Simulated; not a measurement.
## What uniaxial strain ε_zz = +0.50 % does to K

Base system: K in the bcc (W type) structure (space group Im-3m, No. 229; a = 5.288 Å; relaxed with 0.1 eV smearing). Axes: x, y, z lie along the cube axes.

It is then changed as follows: uniaxial strain ε_zz = +0.50 %, all other strain components held at zero; the atoms relax in the strained cell.

All numbers come from an electronic-structure code, PBE, PAW, cutoff 420 eV, no spin-orbit coupling. k-mesh 18×18×18 (Γ-centred); smearing 0.1 eV (Fermi–Dirac).

The volume per atom rises by 0.37 Å³, from 73.94 Å³ to 74.31 Å³ and the space group goes from Im-3m (No. 229) to I4/mmm (No. 139). The energy is nearly the same and the band gap remains zero. The stress (xx, yy, zz, yz, xz, xy; compression positive) amounts to (0.0, 0.0, 0.0, 0.0, 0.0, 0.0) GPa.

Final structure:

```
K
1.0
   -2.64404     2.64404     2.65726
    2.64404    -2.64404     2.65726
    2.64404     2.64404    -2.65726
K
1
Cartesian
  0.00000   0.00000   0.00000
```

Cost of the whole job for the changed cell (relaxation, final SCF and bands): roughly 40 core-seconds.

No phonon test of stability was made.
